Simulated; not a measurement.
Si (diamond structure), cut as [110] fin, 8.62 nm by 1.55 nm, 4 periods a cell, H-ended

The numbers are results of PBE, support functions at accuracy medium on the grid of 420 eV (PAW), not measurements.

Basis: localised support functions (accuracy medium) on a full density matrix. k-points: zone centre alone; occupations: fixed; spin polarisation not allowed. No spin-orbit coupling.

 The period along the axis is held at the bulk value.

Levels round the gap, from the highest filled one. The participation number counts the atoms that a level spreads over, the last column its weight on the ending and the atoms that carry it.

| level | E (eV) | participation number | weight |
|---|---|---|---|
| filled, level 2405 | ? | 692 | 0.12 |
| filled, level 2406 | -0.22 | 602 | 0.15 |
| filled, level 2407 | -0.22 | 611 | 0.05 |
| filled, level 2408 | -0.16 | 596 | 0.15 |
| filled, level 2409 | -0.13 | 588 | 0.14 |
| filled, level 2410 | -0.12 | 598 | 0.04 |
| filled, level 2411 | -0.05 | 586 | 0.04 |
| filled, level 2412 | 0.00 | 575 | 0.04 |
| empty, level 2413 | ? | 573 | 0.06 |
| empty, level 2414 | 0.88 | 500 | 0.06 |
| empty, level 2415 | 0.88 | 344 | 0.05 |
| empty, level 2416 | 0.88 | 702 | 0.07 |
| empty, level 2417 | 0.89 | 753 | 0.09 |
| empty, level 2418 | 0.91 | 797 | 0.10 |
| empty, level 2419 | 0.94 | 836 | 0.11 |
| empty, level 2420 | ? | 862 | 0.12 |

Question: Some entries are withheld; supply them.

Answer: 
- empty, level 2413, E (eV): 0.88
- empty, level 2420, E (eV): 0.97
- filled, level 2405, E (eV): -0.26
